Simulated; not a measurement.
## Al on the Zr site + 1 H in metastable tetragonal ZrO2

All values below come from PBE, PAW (plane waves to 420 eV). Details: 96-site cell; 2×2×2 shifted k-points; start: the Zr site; H antibonding at the neighbour; not converged in cell size; flagged in the runs: a host whose relaxation on this sampling wasn't shown to rest.

Neighbours after relaxation, in Å: of the Al atom: O 1.83, O 1.83, O 1.83, O 1.90, O 2.02, H 2.35; of the H atom: O 0.98, O 1.77, O 2.22, Al 2.35, Zr 2.39, Zr 2.42, O 2.64.

Formation energies E_f are those of the neutral cell. Chemical conditions: O-rich (Δμ(Zr) = -10.15 eV, Δμ(H) = -1.25 eV, Δμ(Al) = -7.45 eV, bounded by H2O molecule, corundum; only phases computed here count, gases as isolated molecules at 0 K); Zr-rich (Δμ(Zr) = 0.00 eV, Δμ(H) = -0.87 eV, Δμ(Al) = -1.08 eV, bounded by ZrH (P4_2/mmc), Zr4Al3 (P6/mmm); only phases computed here count, gases as isolated molecules at 0 K). Reference phases: Al: fcc Al, H: H2 molecule in a box, Zr: hcp Zr.

```
charge         moment (μB)  largest move off a lattice site (Å)  E_f, O-rich (eV)  E_f, Zr-rich (eV)
------  ------------------  -----------------------------------  ----------------  -----------------
0       not spin-polarised                                 0.79              0.82               4.22
```

No other site or start that was run ended lower by more than 0.1 eV.

Flagged in the runs: a host whose relaxation on this sampling wasn't shown to rest.
